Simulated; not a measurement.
For L1₀ (CuAu-type) FePd, LDA (plane waves, PAW) gives:

| Item | Result |
|---|---|
| equilibrium lattice constant a | 2.635 Å |
| lattice parameter c | 3.672 Å |
| bulk modulus | 220 GPa |
| cohesive energy | 5.74 eV/atom |
| enthalpy of formation | 0.010 eV/atom |
| magnetic moment on the Fe site | 2.80 μB |

### Question
What does r²SCAN (plane waves, PAW) give for the same quantities?

### Answer

- lattice constant a: 2.707 Å (grows by 2.7 %)
- lattice parameter c: 3.739 Å (grows by 1.8 %)
- bulk modulus: 176 GPa (falls by 20 %)
- cohesive energy: 4.50 eV/atom (drops by 1.24 eV/atom)
- formation enthalpy: -0.124 eV/atom (moves by -0.134 eV/atom)
- magnetic moment on the Fe site: 3.27 μB (rises by 0.47 μB)

Changes are worked out from the printed values.

Unless a cell is named, each level is at its own relaxed cell (LDA 12.75, r²SCAN 13.70 Å³/atom).

Spin-polarised runs: LDA (parallel moments), r²SCAN (parallel moments).

The program's density-functional and Hartree–Fock values are scalar-relativistic unless marked +SOC, with PAW data made under PBE.

The program is a code for electronic structure.
